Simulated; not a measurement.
Base system: CsPbCl3 in the cubic perovskite structure (space group Pm-3m, No. 221; a = 5.7357 Å). Axes: x, y, z lie along the cube axes.

Method: PBE, PAW, cutoff 420 eV, no spin-orbit coupling, earlier PAW set.

A first run, uniaxial strain ε_yy = −0.94 %, gives secant values C11 ≈ 52 GPa and C12 ≈ 8.3 GPa from its stress. A second run applies isotropic strain +0.93 %.

Task: What does linear elasticity predict for the bulk modulus −ΔP/(ΔV/V₀) in the second run, and what does the run give?

Result: Linear elasticity: (C11 + 2 C12)/3 = 23 GPa. The run gives 20 GPa; any difference comes from nonlinear terms at these strains and numerical noise.

No phonon test of stability was made. Many cubic perovskites are stable only at high temperature; tilts and polar distortions were not tested. This is not the structure that CsPbCl3 has at room temperature and ambient pressure.
